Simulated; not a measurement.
Effect of isotropic strain −3.44 % on PbS

Take PbS in the rock salt structure (space group Fm-3m, No. 225; a = 5.975 Å) as the base.

The change: an isotropic linear strain of −3.44 %; the atoms relax in the strained cell.

Computed with DFT with r2SCAN, PAW potentials and a 500 eV plane-wave cutoff, scalar-relativistic without spin-orbit coupling, earlier PAW set. Γ-centred 10×10×10 mesh, Fermi–Dirac width 0.05 eV.

Space group: Fm-3m (No. 225) (base Fm-3m (No. 225))
Shortest interatomic distance: 288.5 pm (base 298.7 pm)
Energy relative to the base (free energy F): +57 meV/atom
Pressure: 75.9 kbar (base 0.0 kbar)
Band gap: 0.25 eV (base 0.70 eV)
Gap character: direct at L (base direct at L)
Width of the top valence band: 4.36 eV (base 3.45 eV)
Electron mass: 0.081 mₑ along k, 0.16 mₑ across (at L) (base 0.19 mₑ along k, 0.17 mₑ across (at L))
Valley order (the lowest conduction-band minima on the path, energy above the VBM, named in the base's zone): L along ⟨111⟩ 0.25 eV; a point along ⟨110⟩, about 0.7 Å⁻¹ from Γ 1.27 eV (base L along ⟨111⟩ 0.70 eV; a point along ⟨110⟩, about 0.6 Å⁻¹ from Γ 1.59 eV)

Cost of the whole job for the changed cell (relaxation, final SCF and bands): around 40 core-seconds (rough).

Spin-orbit coupling, missing from the scalar runs, can matter with Pb. Effective masses come from finite differences of ±0.01 Å⁻¹. Along k means along the line from Γ to the band edge. Whether these cells are dynamically stable was not tested. The zero or small gap of PbS under isotropic strain −3.44 % can change with the level of theory.
